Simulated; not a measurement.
**Li2Se: band gap against strain**

Li2Se (antifluorite, Fm-3m, 17.508 Å³/atom at rest, cube axes along x, y and z) under a strain ε along a cube axis (axis z), the other axes held. PBEsol in a plane-wave DFT program (PAW, default set), 420 eV, 10×10×10 Γ-centred mesh, Fermi-Dirac smearing 0.05 eV; ions are relaxed within the symmetry of each cell. Gaps are the smallest over the k-mesh and a band path, without spin-orbit coupling; in all rows the valence edge lies at Γ and the conduction edge at about 1.1 Å⁻¹ from Γ.

Here s stands for strain and Eg for gap.

```csv
strain (%),gap (eV)
-3.00,?
-1.50,2.73
-1.00,2.76
-0.50,2.79
0.00,2.82
```

### Question
Using a straight line, estimate the missing Eg at s = -3.00 from the other rows, showing the fit.

### Answer
Means: s -0.75000, Eg 2.775. About the means, the sum of products is 0.075000 and the sum of squares of s is 1.2500; the slope is their ratio. Least squares gives Eg = 2.820 + 0.0600·s. Residuals (row less fit): 0.000, 0.000, 0.000, 0.000; standard error 0.000 (degrees of freedom: 2). Over these rows the gap moves by 6.0 ± 0.3 eV per unit strain. At the withheld row, Eg = 2.820 + 0.0600 × (-3.0) = 2.640 eV. The calculation gives 2.64 eV, which the fit meets to the printed digits. The row lies outside the fitted rows, so this is an extrapolation. The fitted rows scatter only by rounding.

Spin-orbit coupling is left out, which can shift this property for Li2Se. Rows are the converged runs of the series near zero and its far end; series whose fitted rows scatter by over a few per cent of the range, as at a crossing or softening among them, aren't shown in this form. Most that stay on the fit to the last digits aren't either.
